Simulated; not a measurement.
Worked example: self-consistent single point of the (111) slab of Nb (cut from a parent of space group no. 229; 8 atoms in the cell) in the unnamed code.

Method: PBE, PAW files (plane waves; the unnamed code).

```
Nb
1.0
    4.67026     0.00000     0.00000
    2.33513     4.04456     0.00000
    0.00000     0.00000    16.70400
Nb
8
Direct
  0.75000   0.75000   0.35666
  0.41667   0.41667   0.29933
  0.41667   0.41667   0.47133
  0.08333   0.08333   0.41400
  0.08333   0.08333   0.58600
  0.75000   0.75000   0.52867
  0.75000   0.75000   0.70067
  0.41667   0.41667   0.64334
```

Reference input (self-consistent single point, DFT, PBE, plane waves, PAW files): basis.ecutwfc = 30.9 Ry; kpoints.mp_grid.grid = 6 6 1; hamiltonian.xc = pbe; hamiltonian.pseudopotentials = {kind: paw} (the program's default PAW files); scf.occupations.method = fermi_dirac; scf.occupations.width = 0.0037 Ry. This run's input differs from it in these lines:

Unnamed-code input:
```diff
@@ -15,3 +15,3 @@
 basis:
-  ecutwfc: 30.9 Ry
+  ecutwfc: 15.4 Ry
 kpoints:
```

Log, with long lists cut:

```
SCF iter   1: F=—  HF=-36412.753458 eV  |F-HF|=—  |Δ(HF+E_count)|=         —  Δρ=7.09e-2  dr2=1.00e2  ethr=3.10e-3  ⟨swp⟩=8.7  Hψ=2017  notcnv=0
all-band conjugate gradients solve this SCF's bands
preconditioner: auto → LDOS
SCF iter   2: F=—  HF=-36413.823283 eV  |F-HF|=—  |Δ(HF+E_count)|=    1.07e0  Δρ=9.15e-2  dr2=3.18e2  ethr=3.10e-3  ⟨swp⟩=8.4  Hψ=1761  notcnv=0  defer=7  recentre
   [... lines left out ...]
SCF iter   8: F=—  HF=-36401.921910 eV  |F-HF|=—  |Δ(HF+E_count)|=   8.49e-6  Δρ=1.03e-4  dr2=9.01e-5  ethr=4.88e-7  ⟨swp⟩=2.6  Hψ=776  notcnv=0  defer=6
SCF iter   9: F=—  HF=-36401.921957 eV  |F-HF|=—  |Δ(HF+E_count)|=   4.62e-5  Δρ=3.56e-5  dr2=1.97e-5  ethr=8.66e-8  ⟨swp⟩=2.4  Hψ=563  notcnv=0  defer=6
SCF iter  10: F=—  HF=-36401.921959 eV  |F-HF|=—  |Δ(HF+E_count)|=   2.04e-6  Δρ=7.64e-6  dr2=2.56e-7  ethr=1.89e-8  ⟨swp⟩=2.0  Hψ=529  notcnv=0  defer=6
SCF iter  11: F=-36401.921959 eV  HF=-36401.921959 eV  |F-HF|=3.48e-8  |Δ(HF+E_count)|=   2.89e-7  Δρ=2.14e-6  dr2=5.73e-8  ethr=9.62e-11  ⟨swp⟩=16.6  Hψ=2229  notcnv=0
SCF 1 converged in 11 iterations: F = -36401.921959 eV  dr2 = 5.73e-8
Free energy (F): -36401.921959 eV
Internal energy: -36401.835219 eV  (E = F + TS)
E sigma→0 (E₀):  -36401.878589 eV
Entropy (-TS):   -0.086739 eV (-10.842 meV/atom)
Fermi energy:    6.496827 eV
--- Forces (eV/Å), atoms counted from 1 ---
  atom   1  Nb    -0.00000000     0.00000000    -0.26338269
  atom   2  Nb     0.00000000    -0.00000000     1.67848836
  atom   3  Nb     0.00000000     0.00000000    -0.14569798
  atom   4  Nb    -0.00000000    -0.00000000    -1.33876779
  atom   5  Nb     0.00000000     0.00000000     1.33876779
  atom   6  Nb    -0.00000000     0.00000000     0.14569798
  atom   7  Nb    -0.00000000     0.00000000    -1.67848836
  atom   8  Nb     0.00000000     0.00000000     0.26338269
--- Stress (GPa, compression-positive) ---
       -3.100536      -0.000000      -0.000000
       -0.000000      -3.100536       0.000000
       -0.000000      -0.000000      -2.994476
  P = ⅓ Tr σ = -3.0652 GPa (-30.652 kbar)
  The stress holds the Pulay correction. Without it, at fixed plane waves, as pw.x and ABINIT print it: P = -31.9208 GPa
```

The run converged in 11 iterations. Against the reference run the free energy goes up by 1.28 eV/atom and the largest force goes from 1.926 to 1.678 eV/Å.

The starting cell comes from a database of computed structures (which also holds hypothetical and non-ambient phases and stackings), without a prior relaxation at this level. The slab is cut from that crystal, and its faces are unrelaxed. Its lattice was rescaled in the plane by a random factor within 2.5 % of one. Spin polarisation is off. Forces in this geometry exceed 1 eV/Å. The cutoff lies below the one recommended for these files.
